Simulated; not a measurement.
Starting structure for the (111) surface of germanium, Sb on one of 1 atoms under the surface, no caps (bottom of the slab: built like the top, H on every dangling bond, free).

```xyz
9
Lattice="4.0729 0.0000 0.0000 -2.0365 3.5273 0.0000 0.0000 0.0000 28.5000" Properties=species:S:1:pos:R:3 pbc="T T T"
Ge     0.0000     0.0000     9.6310
Ge     0.0000     2.3515    10.4623
Ge     0.0000     2.3515    12.9565
Ge     2.0365     1.1758    13.7879
Ge     2.0365     1.1758    16.2820
Ge     0.0000     0.0000    17.1134
Sb     0.0000     0.0000    19.6076
Ge     0.0000     2.3515    20.4390
H      0.0000     0.0000     8.0610
```

The numbers are results of PBE (plane waves to 420 eV, PAW), not measurements.

Slab: 9 atoms, 12.4 Å thick at the start with caps and adatoms (thin: gaps and levels are the slab's own); k 8x8x1, smearing 0.025 eV, dipole-corrected; 2 atoms held, the rest relaxed; symmetry of the start imposed; no spin (no spin-polarised run to compare, though such a face may carry moments), no spin-orbit, no U. Held atoms (counted from 1): 4, 5.

Which atoms move most when this structure relaxes, how far, and what energy is gained?

the energy falls by 1.04 eV. It is one candidate, not shown to be the stable structure of the face. Moves over a fifth of the largest (Å, atoms counted from 1):

```
atom    Δx    Δy    Δz
----  ----  ----  ----
Ge8   0.00  0.00  0.67
Sb7   0.00  0.00  0.18
```

Path of the relaxation:

```json
[
 {"step": "1", "E − E_final (eV)": "1.035", "largest force component (eV/Å)": "3.285"},
 {"step": "2", "E − E_final (eV)": "0.339", "largest force component (eV/Å)": "1.834"},
 {"step": "3", "E − E_final (eV)": "0.102", "largest force component (eV/Å)": "0.483"},
 {"step": "4", "E − E_final (eV)": "0.014", "largest force component (eV/Å)": "0.384"},
 {"step": "5", "E − E_final (eV)": "0.000", "largest force component (eV/Å)": "0.079"},
 {"step": "6", "E − E_final (eV)": "0.000", "largest force component (eV/Å)": "0.012"}
]
```
